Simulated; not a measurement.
Reference: monolayer ZrS₂, HSE06, rigid bands (plane waves, PAW, scalar-relativistic); geometry: cell and atoms relaxed with PBE.

```
CELL_PARAMETERS angstrom
      3.68551     0.00000     0.00000
     -1.84275     3.19174     0.00000
      0.00000     0.00000    18.94732
ATOMIC_POSITIONS crystal
  Zr 0.00000 0.00000 0.50000
  S  0.33333 0.66667 0.57643
  S  0.66667 0.33333 0.42357
```

* **band gap**: 2.02 eV
* **electron conductivity mass**: 0.51 mₑ

Problem. Replace Zr by Ti on the same sites and relax. What happens?

Solution. band gap falls (2.02 eV to 0.75 eV); electron conductivity mass falls (0.51 mₑ to 0.48 mₑ).

Problem. Replace S by Se on the same sites and relax. What happens?

Solution. band gap falls (2.02 eV to 1.16 eV); electron conductivity mass falls (0.51 mₑ to 0.39 mₑ).

Problem. Swap Zr for Pt, keeping the structure type. How do these values move?

Solution. band gap rises (2.02 eV to 2.58 eV); electron conductivity mass falls (0.51 mₑ to 0.39 mₑ).

Moves up to 5 % count as about the same. Masses are for dilute carriers at 300 K, harmonic means over directions unless an axis is named. Spin-orbit coupling is left out.

All four are model free-standing layers, not matched to measured ones here. The missing spin-orbit coupling can shift the gaps of both ZrSe2 and PtS2, which hold the heavier atoms.
